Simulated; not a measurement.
A computed series for BaBiO3: element substitutions

Consider BaBiO$_{3}$ (space group C2/m, No. 12; a = 10.587 Å, b = 6.124 Å, c = 6.184 Å, α = γ = 90.00°, β = 125.29°).

Each row replaces one element on all its sites; cell and atoms are relaxed.

Method: PBEsol (plane waves to 420 eV, PAW, spin-orbit coupling left out).

```csv
case,density,gap character,band gap
base,8.00 g/cm³,absent,zero
Ba → La,7.84 g/cm³,direct at Γ,1.23 eV
Ba → Be,7.06 g/cm³,"indirect, k = (0, 0, 1/3) in the run's primitive reciprocal basis → k = (0.429, 0.429, -1/2) in the run's primitive reciprocal basis",0.80 eV
Bi → P,5.57 g/cm³,"indirect, P → N",1.22 eV
```

Spin-orbit coupling, missing from the scalar runs, can matter with Bi. No phonon test of stability was made. As relaxed here, LaBiO3, BeBiO3 and BaPO3 are hypothetical phases, not in the database extracts checked. The final runs are not spin-polarised. LaBiO3 (to Imma), BeBiO3 (still C2/m, but with a much smaller cell and every Be bonded to only three O) and BaPO3 (to I4/mmm) changed shape or symmetry markedly on relaxing and may have left the parent's structure type. In BaPO3, P sits in linear two-coordinate and square-planar four-coordinate sites, unusual for P and perhaps held only by symmetry, and its gap belongs to that structure. Gaps under 0.05 eV, about the width of the smearing, are given as zero. The zero or small gap of BaBiO3 can change with the level of theory. k-point labels follow each cell's own Brillouin zone.

The program is a first-principles code.
